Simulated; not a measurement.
**A computed series for CsPbBr3: response to strain**

The parent structure is CsPbBr$_{3}$ in the cubic perovskite structure (space group Pm-3m, No. 221; a = 5.770 Å).

Strains are applied to the cell and any free atomic positions relax.

Calculations: LDA, PAW, 420 eV (spin-orbit coupling left out).

Notes on the quantities. electron mass: degenerate bands, along [100]; energy relative to the base: free energy F.

```
change                    band gap                electron mass  energy relative to the base  volume per atom
------------------------  --------  ---------------------------  ---------------------------  ---------------
base                       1.17 eV  0.066, 0.67, 0.67 mₑ (at R)                   0 meV/atom         38.42 Å³
isotropic strain −3.00 %   0.70 eV  0.046, 0.59, 0.59 mₑ (at R)                 +28 meV/atom         35.07 Å³
isotropic strain −2.40 %   0.80 eV  0.050, 0.61, 0.61 mₑ (at R)                 +17 meV/atom         35.72 Å³
isotropic strain −1.80 %   0.90 eV  0.055, 0.62, 0.62 mₑ (at R)                +9.5 meV/atom         36.39 Å³
isotropic strain −1.20 %   0.99 eV  0.059, 0.63, 0.63 mₑ (at R)                +4.1 meV/atom         37.06 Å³
isotropic strain −0.60 %   1.08 eV  0.063, 0.65, 0.65 mₑ (at R)                +1.0 meV/atom         37.74 Å³
```

With Pb present, leaving out spin-orbit coupling can change the band edges. Effective masses come from finite differences of ±0.01 Å⁻¹. Whether these cells are dynamically stable was not tested. Many cubic perovskites are stable only at high temperature; tilts and polar distortions were not tested. This is not the structure that CsPbBr3 has at room temperature and ambient pressure.
